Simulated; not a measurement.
Mo on the Cu site (Mo_Cu) in fcc Cu (start: the Cu site; 32-site cell, 6×6×6 shifted sampling), host crystal and elements as references (Δμ(Cu) = 0.00 eV, Δμ(Mo) = 0.00 eV; Mo taken from its element, since no compound that bounds it was computed at this level; only phases computed here count, gases as isolated molecules at 0 K). Method: PBE, PAW (plane waves to 420 eV). In charge state 0 (not spin-polarised) the formation energy is 1.76 eV. The crystal has 8.36 × 10^22 Cu sites per cm³. Reference phases: fcc Cu, bcc Mo. The relaxation kept the symmetry of the site.

Question: Estimate the equilibrium concentration at 900 K in the dilute limit, leaving out vibrational entropy and degeneracy.

Answer: kT = 0.0776 eV; c = N exp(−E_f / kT) = 8.36 × 10^22 × exp(−22.7) ≈ 1 × 10^13 cm^-3. An error of 0.2 eV in E_f moves this by a factor of 13.
